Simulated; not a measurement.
C on the Si site in beta Si3N4. Computed with PBE, PAW (plane waves to 420 eV).

Input file:

Input:
```yaml
crystal:
  lattice:
    - [7.6637088, 0.0, 0.0]
    - [0.0, 13.27393302, 0.0]
    - [0.0, 0.0, 8.77979703]
  atoms:
    - { symbol: C, position: [0.0338922602, 0.2003372203, 0.0813463085] }
    - { symbol: Si, position: [0.1836826584, 0.4108369715, 0.0773050365] }
    - { symbol: Si, position: [0.2085848195, 0.6159208874, 0.2504405899] }
    - { symbol: Si, position: [0.2904833658, 0.8844258721, 0.0843561027] }
    - { symbol: Si, position: [0.3160824003, 0.0875851406, 0.2435303358] }
    - { symbol: Si, position: [0.4684748021, 0.2987048683, 0.2444768218] }
    - { symbol: Si, position: [0.5283430681, 0.7036606503, 0.0829692372] }
    - { symbol: Si, position: [0.6814796541, 0.9125358259, 0.084355361] }
    - { symbol: Si, position: [0.7046282365, 0.1187976155, 0.247743326] }
    - { symbol: Si, position: [0.7923553448, 0.3853463053, 0.0898420368] }
    - { symbol: Si, position: [0.8197369701, 0.5875428963, 0.2497603066] }
    - { symbol: Si, position: [0.9719408023, 0.7975826775, 0.249626761] }
    - { symbol: N, position: [-0.0062050214, 0.3308208505, 0.08500236] }
    - { symbol: N, position: [-0.000522827, 0.6661710128, 0.2505396378] }
    - { symbol: N, position: [0.1279356709, 0.1638601823, 0.2462352843] }
    - { symbol: N, position: [0.180890511, 0.8509364136, 0.2504602398] }
    - { symbol: N, position: [0.1846695787, 0.4844212679, 0.2507478344] }
    - { symbol: N, position: [0.3088725901, 0.017098272, 0.0872359583] }
    - { symbol: N, position: [0.3192614708, 0.6500794443, 0.0826548652] }
    - { symbol: N, position: [0.3604970795, 0.3336578424, 0.0787679409] }
    - { symbol: N, position: [0.5031698766, 0.1648880581, 0.2556314544] }
    - { symbol: N, position: [0.500027223, 0.8332248777, 0.0823210622] }
    - { symbol: N, position: [0.6336211019, 0.6647037247, 0.2492010931] }
    - { symbol: N, position: [0.6808953534, 0.3458893612, 0.2496313349] }
    - { symbol: N, position: [0.6851890568, 0.9839412913, 0.2498396379] }
    - { symbol: N, position: [0.8136582309, 0.5157715089, 0.0830524159] }
    - { symbol: N, position: [0.8131213883, 0.1484219378, 0.0867579193] }
    - { symbol: N, position: [0.865413224, 0.8347041594, 0.0841695455] }
    - { symbol: Si, position: [0.0277032176, 0.2036213784, 0.4234384661] }
    - { symbol: Si, position: [0.1805934903, 0.4121011148, 0.4162517822] }
    - { symbol: Si, position: [0.2104119789, 0.615224364, 0.583608177] }
    - { symbol: Si, position: [0.2913843878, 0.8845015862, 0.4173893287] }
    - { symbol: Si, position: [0.3182202619, 0.0880081817, 0.5839065438] }
    - { symbol: Si, position: [0.4726655516, 0.2967627653, 0.5840898287] }
    - { symbol: Si, position: [0.5290010572, 0.7030563576, 0.4172757874] }
    - { symbol: Si, position: [0.681483451, 0.9129133704, 0.4174871372] }
    - { symbol: Si, position: [0.7091679296, 0.1149286769, 0.5830467734] }
    - { symbol: Si, position: [0.789887497, 0.3849886947, 0.4168051462] }
    - { symbol: Si, position: [0.8180000167, 0.5878452008, 0.5826335412] }
    - { symbol: Si, position: [0.9728143764, 0.7964980089, 0.5833911642] }
    - { symbol: N, position: [0.0070584013, 0.333474582, 0.4196482577] }
    - { symbol: N, position: [0.0009620251, 0.6669316923, 0.5837338341] }
    - { symbol: N, position: [0.1349324593, 0.1647520184, 0.5840307991] }
    - { symbol: N, position: [0.1798665089, 0.8497999171, 0.5834237602] }
    - { symbol: N, position: [0.1845572195, 0.4847456585, 0.584000308] }
    - { symbol: N, position: [0.3140514573, 0.0148159891, 0.4168850162] }
    - { symbol: N, position: [0.3192377184, 0.6502140011, 0.4163269417] }
    - { symbol: N, position: [0.364849974, 0.335117553, 0.4172130158] }
    - { symbol: N, position: [0.4996115863, 0.1668688387, 0.5824089553] }
    - { symbol: N, position: [0.4994102656, 0.8332050794, 0.4175226459] }
    - { symbol: N, position: [0.6344625811, 0.6643600658, 0.583027293] }
    - { symbol: N, position: [0.6811027861, 0.3507659947, 0.5827158047] }
    - { symbol: N, position: [0.6854917255, 0.9849683023, 0.5841896844] }
    - { symbol: N, position: [0.815212753, 0.5150139002, 0.4173071302] }
    - { symbol: N, position: [0.8247574634, 0.1490330726, 0.411614828] }
    - { symbol: N, position: [0.8659697701, 0.8356635188, 0.4163950837] }
    - { symbol: Si, position: [0.0232189865, 0.204460569, 0.745068951] }
    - { symbol: Si, position: [0.1815265632, 0.4119265154, 0.7494887076] }
    - { symbol: Si, position: [0.2103887945, 0.6156602466, 0.9172534669] }
    - { symbol: Si, position: [0.2915229915, 0.8847166037, 0.7504083344] }
    - { symbol: Si, position: [0.317397261, 0.0902761598, 0.911388219] }
    - { symbol: Si, position: [0.4650136131, 0.295217694, 0.9148655177] }
    - { symbol: Si, position: [0.5283387111, 0.7034650929, 0.7492292664] }
    - { symbol: Si, position: [0.6803051332, 0.9123303796, 0.7497511054] }
    - { symbol: Si, position: [0.7092150267, 0.1198494199, 0.9188139099] }
    - { symbol: Si, position: [0.7912586719, 0.3849838997, 0.750021762] }
    - { symbol: Si, position: [0.8183009754, 0.5876951272, 0.9157246946] }
    - { symbol: Si, position: [0.9713434669, 0.7974604918, 0.9170952514] }
    - { symbol: N, position: [-0.0032463152, 0.3307679249, 0.7451461888] }
    - { symbol: N, position: [0.0000220138, 0.6672248427, 0.9172513277] }
    - { symbol: N, position: [0.1313162975, 0.1678873498, 0.9120586838] }
    - { symbol: N, position: [0.1806315455, 0.8501889051, 0.9157073421] }
    - { symbol: N, position: [0.1859355648, 0.4848503399, 0.9158319194] }
    - { symbol: N, position: [0.3147810421, 0.0148094111, 0.7495297455] }
    - { symbol: N, position: [0.3194460703, 0.6501137242, 0.7493316423] }
    - { symbol: N, position: [0.3668623117, 0.3350576021, 0.7495194901] }
    - { symbol: N, position: [0.5013136469, 0.1704856974, 0.9131963682] }
    - { symbol: N, position: [0.4992946401, 0.8336101643, 0.749311062] }
    - { symbol: N, position: [0.6344536813, 0.6652485209, 0.9157545824] }
    - { symbol: N, position: [0.67480361, 0.3517013667, 0.9123358329] }
    - { symbol: N, position: [0.6846789108, 0.9843634382, 0.9173844729] }
    - { symbol: N, position: [0.8147164073, 0.5158937787, 0.7506959453] }
    - { symbol: N, position: [0.8265178853, 0.1506673387, 0.7472725254] }
    - { symbol: N, position: [0.8663824295, 0.8349341269, 0.7491048289] }
  host:
    repeats: [1, 1, 3]
    atoms:
      - { symbol: Si, position: [0.0280566, 0.2030488, 0.25] }
      - { symbol: Si, position: [0.1814012, 0.4125097, 0.25] }
      - { symbol: Si, position: [0.2094416, 0.6155602, 0.75] }
      - { symbol: Si, position: [0.2905584, 0.8844398, 0.25] }
      - { symbol: Si, position: [0.3185988, 0.0874903, 0.75] }
      - { symbol: Si, position: [0.4719434, 0.2969512, 0.75] }
      - { symbol: Si, position: [0.5280566, 0.7030488, 0.25] }
      - { symbol: Si, position: [0.6814012, 0.9125097, 0.25] }
      - { symbol: Si, position: [0.7094416, 0.1155602, 0.75] }
      - { symbol: Si, position: [0.7905584, 0.3844398, 0.25] }
      - { symbol: Si, position: [0.8185988, 0.5874903, 0.75] }
      - { symbol: Si, position: [0.9719434, 0.7969512, 0.75] }
      - { symbol: N, position: [0.0000181, 0.3333316, 0.25] }
      - { symbol: N, position: [-0.0000181, 0.6666684, 0.75] }
      - { symbol: N, position: [0.1341724, 0.1649851, 0.75] }
      - { symbol: N, position: [0.180421, 0.8503946, 0.75] }
      - { symbol: N, position: [0.1854118, 0.4845985, 0.75] }
      - { symbol: N, position: [0.3145882, 0.0154015, 0.25] }
      - { symbol: N, position: [0.319579, 0.6496054, 0.25] }
      - { symbol: N, position: [0.3658276, 0.3350149, 0.25] }
      - { symbol: N, position: [0.4999819, 0.1666684, 0.75] }
      - { symbol: N, position: [0.5000181, 0.8333316, 0.25] }
      - { symbol: N, position: [0.6341724, 0.6649851, 0.75] }
      - { symbol: N, position: [0.680421, 0.3503946, 0.75] }
      - { symbol: N, position: [0.6854118, 0.9845985, 0.75] }
      - { symbol: N, position: [0.8145882, 0.5154015, 0.25] }
      - { symbol: N, position: [0.819579, 0.1496054, 0.25] }
      - { symbol: N, position: [0.8658276, 0.8350149, 0.25] }
basis:
  ecutwfc: 420
  ecutrho_ratio: 4
  xc_grid: 2
kpoints:
  mp_grid: { grid: [2, 2, 2], shift: [0.5, 0.5, 0.5] }
hamiltonian:
  xc: pbe
  dispersion: none
  pseudopotentials: { kind: paw }
scf:
  n_extra_bands: 15
  occupations: { method: fermi_dirac, width: 0.01 }
relax:
  f_tol: 0.02
  max_steps: 90
checkpoint:
  write: qp0m0.run
  write_every: 1000
output:
  forces: true
```

Output (later SCF tables left out, long numbers rounded):

```
Relaxation: its limit of steps is 90 (relax.max_steps)
WARN dft: RAYON_NUM_THREADS=4 ignored (pool sized by the plan → 4); use --threads N
Pseudopotentials: kind: paw
Pseudopotential: C, paw, valence charge 4
Pseudopotential: Si, paw, valence charge 4
Pseudopotential: N, paw, valence charge 5
Functional definition: PBE
Crystal: 84 atoms, lattice volume = 893.147 Å³
Basis set: ecut = 420 eV, 17473 PW (Γ), exchange–correlation on 108×180×120 points (8 copies of the dense FFT grid, shifted against one another)
Bands: 207, of which v1, the nominal top of the filled ones, is band 192 counted from 1 (191 counted from 0)
Symmetry: 1 space group operations
Space group: P1 (ITA 1), of the structure as read, at distance tolerance 9.6e-5 Å
k-points: 4 of 8 (time reversal used)
Initial density: superposition of atomic densities (neutral atoms: chi_scale 0, normalization atom), corrected by the library's trained network
Initial wavefunctions: pseudopotential atomic-orbital guess
Eigensolver: davidson
Functional: x = pbe(κ = 0.804, μ = 0.219515), c = pbe(β = 0.066725)
SCF iter   1: F=—  HF=-41017.323264 eV  |F-HF|=—  |Δ(HF+E_count)|=         —  Δρ=2.29e-3  dr2=5.21e-2  ethr=1.77e-3  ⟨swp⟩=9.2  Hψ=5171  notcnv=0
all-band conjugate gradients solve this SCF's bands
preconditioner: auto → Resta (q_TF=auto, 2.370 Å⁻¹)
SCF iter   2: F=—  HF=-41017.325350 eV  |F-HF|=—  |Δ(HF+E_count)|=   2.09e-3  Δρ=1.26e-3  dr2=1.34e-2  ethr=1.36e-5  ⟨swp⟩=4.0  Hψ=1636  notcnv=0  defer=44
SCF iter   3: F=—  HF=-41017.327752 eV  |F-HF|=—  |Δ(HF+E_count)|=   2.40e-3  Δρ=4.04e-4  dr2=2.01e-3  ethr=3.49e-6  ⟨swp⟩=3.0  Hψ=1388  notcnv=0  defer=44
SCF iter   4: F=—  HF=-41017.327050 eV  |F-HF|=—  |Δ(HF+E_count)|=   7.02e-4  Δρ=1.24e-4  dr2=1.87e-4  ethr=5.25e-7  ⟨swp⟩=2.0  Hψ=1484  notcnv=0  defer=44
SCF iter   5: F=—  HF=-41017.327049 eV  |F-HF|=—  |Δ(HF+E_count)|=   1.08e-6  Δρ=6.11e-5  dr2=3.57e-5  ethr=4.87e-8  ⟨swp⟩=2.0  Hψ=1444  notcnv=0  defer=44
SCF iter   6: F=-41017.327057 eV  HF=-41017.327056 eV  |F-HF|=7.96e-7  |Δ(HF+E_count)|=   7.50e-6  Δρ=2.14e-5  dr2=5.23e-6  ethr=2.60e-9  ⟨swp⟩=4.0  Hψ=3148  notcnv=0
SCF 1 converged in 6 iterations: F = -41017.327057 eV  dr2 = 5.23e-6
relax step   1: F+E_penalty+E_count = -41017.32705720 eV  Δ(F+E_penalty+E_count) = +0.000e0 eV  max|allowed force component| = 3.541e0 eV/Å  Δτ_max = 0.0000 Å  (6 SCF iters, dr2 threshold 1.00e-5 eV, accepted)
[...]
  atom   2  Si     0.00208941     0.00061397     0.00013811
  atom   3  Si    -0.00073248    -0.00122382    -0.00004981
  atom   4  Si     0.00045977     0.00256398    -0.00032388
  atom   5  Si    -0.00025738     0.00264218     0.00123969
  atom   6  Si     0.00034711     0.00163735     0.00127581
  atom   7  Si     0.00055564    -0.00053218     0.00003292
  atom   8  Si    -0.00053742     0.00229238    -0.00045730
  atom   9  Si     0.00228718     0.00305292    -0.00111073
  atom  10  Si    -0.00436182     0.00147413    -0.00013280
  atom  11  Si    -0.00000093    -0.00266889     0.00065716
  atom  12  Si    -0.00041073    -0.00078439     0.00004642
  atom  13  N      0.00249147    -0.00146039     0.00011514
  atom  14  N      0.00051548     0.00136552    -0.00019419
  atom  15  N     -0.00000692     0.00010815     0.00048123
  atom  16  N     -0.00043276    -0.00050778    -0.00010745
  atom  17  N     -0.00015884     0.00111903    -0.00053217
  atom  18  N      0.00023900    -0.00267595     0.00022592
  atom  19  N      0.00018592     0.00078841    -0.00000348
  atom  20  N     -0.00019663    -0.00096361     0.00011760
  atom  21  N     -0.00140756    -0.00220856    -0.00044208
  atom  22  N      0.00005917    -0.00078371     0.00005027
  atom  23  N     -0.00011147     0.00096627     0.00001969
  atom  24  N      0.00087176     0.00054913    -0.00064175
  atom  25  N      0.00012409    -0.00241808     0.00023000
  atom  26  N      0.00052457     0.00067054     0.00002930
  atom  27  N     -0.00140813    -0.00052348     0.00068972
  atom  28  N      0.00052252    -0.00019044     0.00009656
  atom  29  Si     0.00087789     0.00054312     0.00070395
  atom  30  Si    -0.00019793    -0.00288075    -0.00007272
  atom  31  Si    -0.00079258    -0.00188169    -0.00002173
  atom  32  Si     0.00031022     0.00109292    -0.00000603
  atom  33  Si    -0.00025227     0.00370664     0.00052561
  atom  34  Si     0.00003817     0.00122458    -0.00008293
  atom  35  Si     0.00063231    -0.00134506    -0.00009393
  atom  36  Si     0.00032911     0.00211652     0.00007722
  atom  37  Si     0.00095588     0.00260150     0.00030369
  atom  38  Si     0.00059419    -0.00174610    -0.00053083
  atom  39  Si    -0.00012836    -0.00295975    -0.00007655
  atom  40  Si    -0.00031480    -0.00113476     0.00028615
  atom  41  N     -0.00052462     0.00078669    -0.00019119
  atom  42  N      0.00058829     0.00173370     0.00003657
  atom  43  N     -0.00090568    -0.00061428    -0.00015471
  atom  44  N     -0.00021347    -0.00051147    -0.00013119
  atom  45  N      0.00022835     0.00185916    -0.00014101
  atom  46  N     -0.00049514    -0.00216788    -0.00006618
  atom  47  N      0.00023904     0.00113389    -0.00012864
  atom  48  N      0.00031399     0.00036382    -0.00015078
  atom  49  N     -0.00037459    -0.00192077    -0.00010903
  atom  50  N     -0.00020099    -0.00025715     0.00015945
  atom  51  N     -0.00034557     0.00119993    -0.00002663
  atom  52  N     -0.00014081     0.00057311    -0.00005914
  atom  53  N     -0.00008440    -0.00225986    -0.00008579
  atom  54  N      0.00028047     0.00230651    -0.00036670
  atom  55  N     -0.00093946    -0.00189417    -0.00000895
  atom  56  N      0.00033737    -0.00007417    -0.00003856
  atom  57  Si     0.00038875     0.00069697    -0.00130239
  atom  58  Si    -0.00018483    -0.00312058     0.00015100
  atom  59  Si    -0.00071432    -0.00102194     0.00001535
  atom  60  Si     0.00064576     0.00168763     0.00020857
  atom  61  Si    -0.00019941     0.00288890    -0.00120426
  atom  62  Si     0.00029008     0.00088937    -0.00115470
  atom  63  Si     0.00061485    -0.00086571    -0.00014946
  atom  64  Si    -0.00015749     0.00204235     0.00044438
  atom  65  Si     0.00190866     0.00289960     0.00048231
  atom  66  Si     0.00053271    -0.00172250     0.00051065
  atom  67  Si    -0.00007907    -0.00273575    -0.00053086
  atom  68  Si    -0.00034097    -0.00048820    -0.00017170
  atom  69  N     -0.00012280     0.00087633     0.00017620
  atom  70  N      0.00038942     0.00122287     0.00007712
  atom  71  N      0.00014232     0.00028237    -0.00039158
  atom  72  N     -0.00034755    -0.00061882     0.00026916
  atom  73  N     -0.00017127     0.00110480     0.00049580
  atom  74  N     -0.00029832    -0.00217962    -0.00008810
  atom  75  N      0.00017633     0.00103611     0.00020901
  atom  76  N      0.00032279     0.00043301     0.00008893
  atom  77  N     -0.00106728    -0.00201597     0.00044536
  atom  78  N     -0.00012014    -0.00045220    -0.00018236
  atom  79  N     -0.00014061     0.00078870     0.00007633
  atom  80  N      0.00079613     0.00047847     0.00084826
  atom  81  N      0.00013516    -0.00202910    -0.00023111
  atom  82  N      0.00003423     0.00221355     0.00037958
  atom  83  N     -0.00065698    -0.00174263     0.00018917
  atom  84  N      0.00031304    -0.00015043    -0.00012825
  max |Σ_I F_I| component: 4.37e-5 eV/Å
--- Band table ---
  band table: none
--- Relaxed structure (7 steps of the walk, 7 accepted, 0 SCFs on fresh bases) ---
  F+E_penalty+E_count = -41020.40365971 eV   max|allowed force component| = 4.362e-3 eV/Å
  atoms:
    - { symbol: C, position: [0.023902, 0.203398, 0.082936] }
    - { symbol: Si, position: [0.179576, 0.405857, 0.082932] }
    - { symbol: Si, position: [0.209438, 0.613471, 0.248653] }
    - { symbol: Si, position: [0.290489, 0.884005, 0.082933] }
    - { symbol: Si, position: [0.311221, 0.090813, 0.243763] }
    - { symbol: Si, position: [0.472997, 0.296655, 0.249337] }
    - { symbol: Si, position: [0.528532, 0.702937, 0.082932] }
    - { symbol: Si, position: [0.682859, 0.912972, 0.082934] }
    - { symbol: Si, position: [0.715056, 0.118116, 0.247509] }
    - { symbol: Si, position: [0.795415, 0.376801, 0.082933] }
    - { symbol: Si, position: [0.819139, 0.585394, 0.248640] }
    - { symbol: Si, position: [0.971845, 0.795814, 0.249455] }
    - { symbol: N, position: [0.003470, 0.317741, 0.082932] }
    - { symbol: N, position: [6.74242e-05, 0.665242, 0.249056] }
    - { symbol: N, position: [0.121109, 0.169051, 0.230175] }
    - { symbol: N, position: [0.180027, 0.849962, 0.249426] }
    - { symbol: N, position: [0.182304, 0.481986, 0.247509] }
    - { symbol: N, position: [0.313459, 0.014805, 0.082931] }
    - { symbol: N, position: [0.320347, 0.648513, 0.082932] }
    - { symbol: N, position: [0.369799, 0.335472, 0.082931] }
    - { symbol: N, position: [0.500497, 0.166329, 0.246700] }
    - { symbol: N, position: [0.500804, 0.833577, 0.082933] }
    - { symbol: N, position: [0.635054, 0.664239, 0.248969] }
    - { symbol: N, position: [0.682001, 0.348692, 0.250465] }
    - { symbol: N, position: [0.689737, 0.986419, 0.248147] }
    - { symbol: N, position: [0.820307, 0.509844, 0.082932] }
    - { symbol: N, position: [0.837287, 0.156946, 0.082931] }
    - { symbol: N, position: [0.865485, 0.833800, 0.082932] }
    - { symbol: Si, position: [0.025603, 0.204988, 0.410176] }
    - { symbol: Si, position: [0.181252, 0.412343, 0.416104] }
    - { symbol: Si, position: [0.209973, 0.615487, 0.582933] }
    - { symbol: Si, position: [0.288846, 0.887048, 0.415128] }
    - { symbol: Si, position: [0.314256, 0.089913, 0.582930] }
    - { symbol: Si, position: [0.471338, 0.296738, 0.582933] }
    - { symbol: Si, position: [0.527762, 0.704068, 0.415328] }
    - { symbol: Si, position: [0.682540, 0.913724, 0.415213] }
    - { symbol: Si, position: [0.708939, 0.116146, 0.582931] }
    - { symbol: Si, position: [0.789677, 0.384929, 0.416802] }
    - { symbol: Si, position: [0.817619, 0.588628, 0.582932] }
    - { symbol: Si, position: [0.972364, 0.797592, 0.582930] }
    - { symbol: N, position: [-0.001023, 0.334656, 0.415859] }
    - { symbol: N, position: [0.000471, 0.667127, 0.582931] }
    - { symbol: N, position: [0.131694, 0.168132, 0.582934] }
    - { symbol: N, position: [0.180610, 0.852229, 0.582931] }
    - { symbol: N, position: [0.186170, 0.484470, 0.582933] }
    - { symbol: N, position: [0.305512, 0.019473, 0.413397] }
    - { symbol: N, position: [0.320069, 0.648593, 0.415350] }
    - { symbol: N, position: [0.365210, 0.334220, 0.415717] }
    - { symbol: N, position: [0.499195, 0.166675, 0.582933] }
    - { symbol: N, position: [0.499205, 0.835313, 0.414826] }
    - { symbol: N, position: [0.633739, 0.666875, 0.582933] }
    - { symbol: N, position: [0.679248, 0.350569, 0.582933] }
    - { symbol: N, position: [0.685422, 0.985201, 0.582931] }
    - { symbol: N, position: [0.812867, 0.515680, 0.417102] }
    - { symbol: N, position: [0.819270, 0.150554, 0.416541] }
    - { symbol: N, position: [0.865722, 0.834957, 0.415954] }
    - { symbol: Si, position: [0.025604, 0.204986, 0.755696] }
    - { symbol: Si, position: [0.181250, 0.412343, 0.749760] }
    - { symbol: Si, position: [0.209439, 0.613470, 0.917212] }
    - { symbol: Si, position: [0.288844, 0.887046, 0.750734] }
    - { symbol: Si, position: [0.311221, 0.090812, 0.922098] }
    - { symbol: Si, position: [0.472998, 0.296657, 0.916526] }
    - { symbol: Si, position: [0.527763, 0.704067, 0.750538] }
    - { symbol: Si, position: [0.682543, 0.913723, 0.750648] }
    - { symbol: Si, position: [0.715056, 0.118115, 0.918356] }
    - { symbol: Si, position: [0.789679, 0.384929, 0.749063] }
    - { symbol: Si, position: [0.819141, 0.585395, 0.917224] }
    - { symbol: Si, position: [0.971845, 0.795814, 0.916410] }
    - { symbol: N, position: [-0.001024, 0.334654, 0.750008] }
    - { symbol: N, position: [6.94077e-05, 0.665242, 0.916811] }
    - { symbol: N, position: [0.121108, 0.169048, 0.935693] }
    - { symbol: N, position: [0.180027, 0.849963, 0.916438] }
    - { symbol: N, position: [0.182303, 0.481985, 0.918356] }
    - { symbol: N, position: [0.305507, 0.019472, 0.752464] }
    - { symbol: N, position: [0.320069, 0.648593, 0.750515] }
    - { symbol: N, position: [0.365209, 0.334221, 0.750147] }
    - { symbol: N, position: [0.500496, 0.166329, 0.919164] }
    - { symbol: N, position: [0.499205, 0.835313, 0.751038] }
    - { symbol: N, position: [0.635057, 0.664240, 0.916896] }
    - { symbol: N, position: [0.682002, 0.348694, 0.915399] }
    - { symbol: N, position: [0.689737, 0.986417, 0.917718] }
    - { symbol: N, position: [0.812874, 0.515681, 0.748762] }
    - { symbol: N, position: [0.819269, 0.150552, 0.749323] }
    - { symbol: N, position: [0.865725, 0.834957, 0.749909] }
```
